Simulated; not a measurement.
# By hand: formation energy of BaSrTi2O6 (P4mm) from the elements

This concerns the formation energy of BaSrTi2O6 (P4mm) from the elements. Reaction: 2 Ti (hcp) + Sr (fcc) + Ba (bcc) + 3 O2 (gas) → BaSrTi2O6 (P4mm). A negative value means that the right-hand side lies lower. The value is per atom of the solid.

BaSrTi2O6 (P4mm), 10 atoms in the cell; this is a structure built by hand that this text hasn't matched to a measured one; spin state with PBE: run without spin. Conventional cell: a = b = 3.958 Å, c = 8.171 Å, α = β = γ = 90.00°.

The program with PAW potentials; structures come from PBE relaxations, nuclei static, no net charge. The program runs with its default PAW set. Other levels take these structures. The lattices are those relaxed with PBE, so at other levels the solids can be strained, which adds to the spread. A dispersion term (D3(BJ), or D4 for r2SCAN) was computed beside these levels and is taken off wherever the name lacks it. Spin-orbit coupling is left out.

Total energies of the cells in eV, at zero smearing width. They compare only within one column; the weights balance every element.

| cell | atoms | weight | PBE | RPBE |
|---|---|---|---|---|
| BaSrTi2O6 (P4mm) | 10 | +1 | -17914.09708 | -17949.17682 |
| Ti (hcp) | 2 | −1 | -4999.33129 | -5008.06749 |
| Sr (fcc) | 1 | −1 | -3544.22153 | -3551.02028 |
| Ba (bcc) | 1 | −1 | -5949.53911 | -5959.19102 |
| O2 (gas) | 2 | −3 | -1129.93688 | -1133.88935 |

PBE: (-17914.09708) − (-4999.33129) − (-3544.22153) − (-5949.53911) − 3 × (-1129.93688) = -31.195 eV; dividing by 10 atoms gives -3.12 eV/atom.

RPBE: (-17949.17682) − (-5008.06749) − (-3551.02028) − (-5959.19102) − 3 × (-1133.88935) = -29.230 eV; dividing by 10 atoms gives -2.92 eV/atom.

What follows from the PBE value: A formula unit of BaSrTi2O6 has 10 atoms, so it forms with -3.1195 × 10 = -31.195 eV, or -3009.8 kJ/mol at 96.485 kJ/mol per eV.
